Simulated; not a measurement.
Reference: CdTe (F-43m), PBEsol with spin-orbit coupling, rigid bands (plane waves, PAW); geometry: cell and atoms relaxed with PBEsol.

CdTe is modelled in the cubic space group F-43m (No. 216), the zinc blende structure, Pearson symbol cF8. Lattice parameters: a = b = c = 6.489 Å, α = β = γ = 90.00°. Cd on 4a is surrounded by 4 Te at 2.810 Å (tetrahedral). Te on 4d is surrounded by 4 Cd at 2.810 Å (tetrahedral). (Neighbours: up to the widest gap in distance over summed covalent radii, below 1.35, at either atom; cation-cation and far metal-metal contacts left out.)
(The calculation used a cell of 2 atoms; values per cell refer to that cell.)

| Item | Value |
|---|---|
| band gap | 0.38 eV |
| hole conductivity mass | 0.54 mₑ |
| Seebeck coefficient, p-type 1e19 cm⁻³ | 265 μV/K |

Q: Replace Te by Se on the same sites and relax. What happens?

A: CdSe (F-43m): volume per atom 34.2 to 28.1 Å³; band gap stays about the same (0.378 eV to 0.364 eV); hole conductivity mass rises (0.54 mₑ to 0.76 mₑ); Seebeck coefficient, p-type 1e19 cm⁻³ rises (265 μV/K to 305 μV/K).

Q: Swap Cd for Be, keeping the structure type. How do these values move?

A: BeTe (F-43m): volume per atom 34.2 to 22.0 Å³; band gap rises (0.38 eV to 1.54 eV); hole conductivity mass falls (0.54 mₑ to 0.38 mₑ); Seebeck coefficient, p-type 1e19 cm⁻³ falls (265 μV/K to 241 μV/K).

Moves up to 5 % count as about the same. Masses are for dilute carriers at 300 K, harmonic means over directions unless an axis is named. Seebeck coefficients are for the stated density at 300 K, with one relaxation time for all states and whether or not that doping can be reached.
